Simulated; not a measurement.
## A computed series for MgS: response to strain

Take MgS in the rock salt structure (space group Fm-3m, No. 225; a = 5.230 Å) as the base. Axes: x, y, z lie along the cube axes.

Strains are applied to the cell and any free atomic positions relax; under biaxial strain the out-of-plane vector relaxes too.

Computed with PBE/PAW, spin-orbit coupling left out, earlier PAW set.

Notes on the quantities. energy relative to the base: free energy F; pressure: mean of the normal stresses, compression positive.

```tsv
variant	energy relative to the base	band gap	gap character	pressure
base	0 meV/atom	2.76 eV	indirect, Γ → X	0.00 GPa
biaxial strain −4.53 %, plane normal [001], relaxed out of plane	+43 meV/atom	[?]	indirect, Γ → X	6.34 GPa
biaxial strain −2.20 %, plane normal [001], relaxed out of plane	+9.2 meV/atom	[?]	indirect, Γ → X	2.64 GPa
biaxial strain +3.66 %, plane normal [001], relaxed out of plane	+20 meV/atom	2.43 eV	indirect, Γ → M	[?]
isotropic strain −4.33 %	+80 meV/atom	3.03 eV	indirect, Γ → X	12.87 GPa
isotropic strain +2.22 %	+17 meV/atom	2.61 eV	indirect, Γ → X	-4.25 GPa
uniaxial strain ε_yy = −1.25 %	+1.3 meV/atom	2.72 eV	indirect, Γ → M	[?]
uniaxial strain ε_zz = +1.04 %	+0.8 meV/atom	2.69 eV	indirect, Γ → X	-0.73 GPa
tensor shear ε_xz = +0.49 %	+0.3 meV/atom	2.71 eV	indirect, Γ → X	0.01 GPa
tensor shear ε_xy = +2.92 %	+10 meV/atom	2.36 eV	indirect, Γ → X	0.07 GPa
```

Problem. Some entries are withheld; estimate them.

Solution. 
- biaxial strain −4.53 %, plane normal [001], relaxed out of plane, band gap: 2.63 eV
- biaxial strain −2.20 %, plane normal [001], relaxed out of plane, band gap: 2.67 eV
- biaxial strain +3.66 %, plane normal [001], relaxed out of plane, pressure: -2.97 GPa
- uniaxial strain ε_yy = −1.25 %, pressure: 0.98 GPa

No phonon test of stability was made. k-point labels follow each cell's own Brillouin zone.
